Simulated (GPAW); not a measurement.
Troubleshooting GPAW: a failed run on Al2ZnO4 (Fd-3m, 14 atoms in the cell). The aim is a self-consistent single point with DFT PBE, plane waves, GPAW PAW datasets PBE (gpaw-data 1.0.1).

Cell that was meant: a = 5.7171 Å, b = 5.7171 Å, c = 5.7171 Å, α = 60.00°, β = 60.00°, γ = 60.00°.

Part of the input:

```python
              cell=[[0.000000, 4.042570, 4.042570],
                    [4.042570, 0.000000, 4.042570],
                    [4.042570, 4.042570, 0.000000]],
              positions=[[0.750000, 0.750000, 0.750000],
                         [0.500000, 0.500000, 0.500000],
                         [0.125000, 0.125000, 0.125000],
                         [0.625000, 0.125000, 0.125000],
                         [0.125000, 0.125000, 0.625000],
                         [0.125000, 0.625000, 0.125000],
                         [0.889460, 0.889460, 0.889460],
                         [0.918380, 0.360540, 0.360540],
                         [0.889460, 0.889460, 0.331620],
                         [0.360540, 0.918380, 0.360540],
                         [0.331620, 0.889460, 0.889460],
                         [0.360540, 0.360540, 0.360540],
                         [0.889460, 0.331620, 0.889460],
                         [0.360540, 0.360540, 0.918380]],
              pbc=True)

calc = GPAW(mode=PW(900),
            xc='PBE',
            kpts={'size': (4, 4, 4), 'gamma': True},
            occupations={'name': 'methfessel-paxton', 'width': 0.2, 'order': 1},
            nbands=-6,
            convergence={'density': 1e-05, 'bands': -4},
            symmetry={'symmorphic': False, 'tolerance': 0.0005},
            maxiter=100,
            txt='-')
```

The program printed (abridged):

```
Input parameters:
  convergence: {bands: -4,
                density: 1e-05}
  kpts: {gamma: True,
         size: (4, 4, 4)}
  maxiter: 100
  mode: {ecut: 900.0000000000001,
         name: pw}
  nbands: -6
  occupations: {name: methfessel-paxton,
                order: 1,
                width: 0.2}
  symmetry: {symmorphic: False,
   [... lines left out ...]
Symmetries with fractional translations: 0
64 k-points: 4 x 4 x 4 Monkhorst-Pack grid + [1/8,1/8,1/8]
13 k-points in the irreducible part of the Brillouin zone
       k-points in crystal coordinates                weights
   0:     0.00000000    0.00000000    0.00000000          1/64
   1:     0.25000000    0.00000000   -0.25000000          6/64
   2:     0.25000000    0.00000000    0.00000000          6/64
   3:     0.25000000    0.25000000   -0.25000000          6/64
   4:     0.25000000    0.25000000    0.00000000          6/64
   5:     0.25000000    0.25000000    0.25000000          2/64
   6:     0.50000000    0.00000000    0.00000000          3/64
   7:     0.50000000    0.25000000   -0.25000000          6/64
   8:     0.50000000    0.25000000    0.00000000         12/64
   9:     0.50000000    0.25000000    0.25000000          6/64
          ...
  12:     0.50000000    0.50000000    0.50000000          1/64

Wave functions: Plane wave expansion
  Cutoff energy: 900.000 eV
  Number of coefficients (min, max): 7991, 8144
  Pulay-stress correction: 0.000000 eV/Ang^3 (de/decut=0.000000)

Occupation numbers: Methfessel-Paxton:
  width: 0.2000  # eV
  order: 1

Eigensolver

Densities:
  Coarse grid: 40*40*40 grid
  Fine grid: 80*80*80 grid
  Total Charge: 0.000000

Density mixing:
  Method: separate
  Backend: pulay
  Linear mixing parameter: 0.05
  old densities: 5
  Damping of long wavelength oscillations: 50

Hamiltonian:
  XC and Coulomb potentials evaluated on a 80*80*80 grid
  External potential:
    NoExternalPotential

XC parameters: PBE with 2 nearest neighbor stencil

Number of atoms: 14
Number of atomic orbitals: 66
Number of bands in calculation: 48
Number of valence electrons: 84
Bands to converge: 44

Density initialized from atomic densities
Traceback (most recent call last):
   [... frames left out ...]
numpy.linalg.LinAlgError: The leading minor of order 23 of B is not positive definite. The factorization of B could not be completed and no eigenvalues or eigenvectors were computed.
```

Problem. From the messages shown, name the fault and mend the input.

Solution. The fault is this: fractional coordinates typed as Cartesian; here the program stops on it instead of giving results. To fix it, make label and numbers agree, by changing either. The program stopped with an error.

The sound input it was made from differs as follows (other fixes are possible; the band settings differ too, but have no part in this fault):
```diff
-              positions=[[0.750000, 0.750000, 0.750000],
-                         [0.500000, 0.500000, 0.500000],
-                         [0.125000, 0.125000, 0.125000],
-                         [0.625000, 0.125000, 0.125000],
-                         [0.125000, 0.125000, 0.625000],
-                         [0.125000, 0.625000, 0.125000],
-                         [0.889460, 0.889460, 0.889460],
-                         [0.918380, 0.360540, 0.360540],
-                         [0.889460, 0.889460, 0.331620],
-                         [0.360540, 0.918380, 0.360540],
-                         [0.331620, 0.889460, 0.889460],
-                         [0.360540, 0.360540, 0.360540],
-                         [0.889460, 0.331620, 0.889460],
-                         [0.360540, 0.360540, 0.918380]],
+              positions=[[6.063855, 6.063855, 6.063855],
+                         [4.042570, 4.042570, 4.042570],
+                         [1.010643, 1.010643, 1.010643],
+                         [1.010643, 3.031928, 3.031928],
+                         [3.031928, 3.031928, 1.010643],
+                         [3.031928, 1.010643, 3.031928],
+                         [7.191409, 7.191409, 7.191409],
+                         [2.915016, 5.170124, 5.170124],
+                         [4.936301, 4.936301, 7.191409],
+                         [5.170124, 2.915016, 5.170124],
+                         [7.191409, 4.936301, 4.936301],
+                         [2.915016, 2.915016, 2.915016],
+                         [4.936301, 7.191409, 4.936301],
+                         [5.170124, 5.170124, 2.915016]],
-            nbands=-6,
-            convergence={'density': 1e-05, 'bands': -4},
+            nbands=-20,
+            convergence={'density': 1e-05},
```

With that input, the run converged in 23 iterations: free energy E − TS (from the program's reference atoms) -95.0251 eV; largest force (vector length) 0.333 eV/Å (DFT PBE, plane waves, GPAW PAW datasets PBE (gpaw-data 1.0.1)).

On the sound input: the starting cell comes from a database of published, mostly measured structures (it also holds non-ambient and calculated ones), without a prior relaxation at this level.
